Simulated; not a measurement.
**White tin (β-Sn): Voigt–Reuss–Hill bulk modulus by level of theory**

No measured bulk modulus is used here; the r²SCAN row is computed at the measured cell, the others at each level's own equilibrium cell.

```csv
level (code),value (GPa),cell (Å³/atom)
LDA,59.6,26.17
BLYP,35.2,31.19
PBE,47.4,28.41
PBEsol,?,26.88
PBE-D3(BJ),?,27.21
r²SCAN,59.1,27.05
```

### Question
Some entries are withheld; supply them.

### Answer

- PBEsol, value (GPa): 55.8
- PBE-D3(BJ), value (GPa): 53.6

PBE-D3(BJ): the dispersion coefficients are held fixed in the derivatives. Values are at the level's own equilibrium cell; r²SCAN at the measured cell. Cutoffs differ between the levels. The program's density-functional and Hartree–Fock values are scalar-relativistic unless marked +SOC, with PAW data made under PBE.
